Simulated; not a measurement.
A structure of (PbSe)7/(KCl)7 rock salt (110) superlattice on PbSe off equilibrium:

```xyz
28
Lattice="4.3973 0.0000 0.0000 0.0000 6.2146 0.0000 0.0000 0.0000 31.4976" Properties=species:S:1:pos:R:3 pbc="T T T"
Pb     0.0000     0.0000     0.0000
Se     0.0000     3.1073     0.0000
Pb     2.1987     3.1073     2.1987
Se     2.1987     0.0000     2.1987
Pb     0.0000     0.0000     4.3973
Se     0.0000     3.1073     4.3973
Pb     2.1987     3.1073     6.5960
Se     2.1987     0.0000     6.5960
Pb     0.0000     0.0000     8.7947
Se     0.0000     3.1073     8.7947
Pb     2.1987     3.1073    10.9933
Se     2.1987     0.0000    10.9933
Pb     0.0000     0.0000    13.1920
Se     0.0000     3.1073    13.1920
K      2.1987     3.1073    15.4418
Cl     2.1987     0.0000    15.4418
K      0.0000     0.0000    17.7428
Cl     0.0000     3.1073    17.7428
K      2.1987     3.1073    20.0438
Cl     2.1987     0.0000    20.0438
K      0.0000     0.0000    22.3448
Cl     0.0000     3.1073    22.3448
K      2.1987     3.1073    24.6458
Cl     2.1987     0.0000    24.6458
K      0.0000     0.0000    26.9468
Cl     0.0000     3.1073    26.9468
K      2.1987     3.1073    29.2478
Cl     2.1987     0.0000    29.2478
```

All values below come from PBE (plane waves to 420 eV, PAW). Scalar-relativistic, without spin–orbit coupling. Its k-point mesh 7×5×1, Fermi–Dirac width 0.01 eV.

What forces act on the atoms (eV/Å, in the order given), and what is the pressure?


```
atom     Fx     Fy      Fz
----  -----  -----  ------
Pb1   0.000  0.000   0.463
Se2   0.000  0.000   0.453
Pb3   0.000  0.000  -0.341
Se4   0.000  0.000  -0.361
Pb5   0.000  0.000   0.121
Se6   0.000  0.000   0.122
Pb7   0.000  0.000   0.000
Se8   0.000  0.000   0.000
Pb9   0.000  0.000  -0.121
Se10  0.000  0.000  -0.122
Pb11  0.000  0.000   0.341
Se12  0.000  0.000   0.361
Pb13  0.000  0.000  -0.463
Se14  0.000  0.000  -0.453
K15   0.000  0.000   0.257
Cl16  0.000  0.000   0.045
K17   0.000  0.000   0.053
Cl18  0.000  0.000   0.071
K19   0.000  0.000  -0.009
Cl20  0.000  0.000  -0.014
K21   0.000  0.000   0.000
Cl22  0.000  0.000   0.000
K23   0.000  0.000   0.009
Cl24  0.000  0.000   0.014
K25   0.000  0.000  -0.053
Cl26  0.000  0.000  -0.071
K27   0.000  0.000  -0.257
Cl28  0.000  0.000  -0.045
```

Pressure: 0.33 GPa.
